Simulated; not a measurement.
## Effect of biaxial strain +1.00 %, plane normal [001], relaxed out of plane on CdS

Consider CdS in the zinc blende structure (space group F-43m, No. 216; a = 5.927 Å). Axes: x, y, z lie along the cube axes.

Modification: biaxial strain +1.00 %, plane normal [001], relaxed out of plane (Cartesian); in-plane vectors clamped, the third vector and the atoms free.

Level of theory: PBE, PAW, cutoff 420 eV, no spin-orbit coupling. Settings: 10×10×10 k-points, 0.05 eV Fermi–Dirac smearing.

| quantity | base | changed | shift |
|---|---|---|---|
| volume per atom | 26.02 Å³ | 26.17 Å³ | +0.145 Å³ |
| space group | F-43m (No. 216) | I-4m2 (No. 119) | – |
| shortest interatomic distance | 2.566 Å | 2.571 Å | +0.005 Å |
| energy relative to the base (free energy F) | 0 meV/atom | +0.8 meV/atom | +0.8 meV/atom |
| pressure (mean of the normal stresses, compression positive) | 0.0 kbar | -3.1 kbar | -3.1 kbar |
| band gap | 1.04 eV | 0.98 eV | -0.06 eV |
| gap character | direct at Γ | direct at Γ | – |
| electron mass | 0.12 mₑ (at Γ) | 0.12 mₑ (at Γ) | – |
| hole mass | – | 0.12 mₑ out of plane, 0.82 mₑ in plane (at Γ) | – |
| valence-band top at Γ (three highest levels, from the VBM) | 0.00, 0.00, 0.00 eV | 0.00, -0.07, -0.07 eV | – |
| out-of-plane strain | – | -1.42 % | – |
| ratio −ε⊥/ε∥ | – | 1.42 | – |
| mean in-plane stress (compression positive) | – | -0.5 GPa | – |

Final structure (turned so that z lies along the plane normal):

```
CELL_PARAMETERS angstrom
      4.23269     0.00000     0.00000
      0.00000     4.23269     0.00000
      2.11634    -2.11634     2.92111
ATOMIC_POSITIONS crystal
  Cd 0.00000 0.00000 0.00000
  S  0.75000 0.75000 0.50000
```

Cost of the whole job for the changed cell (relaxation, final SCF and bands): about 40 core-seconds (a rough figure).

Effective masses come from finite differences of ±0.01 Å⁻¹. No phonon test of stability was made. Labels are those of the standard path for the cell's own space group.
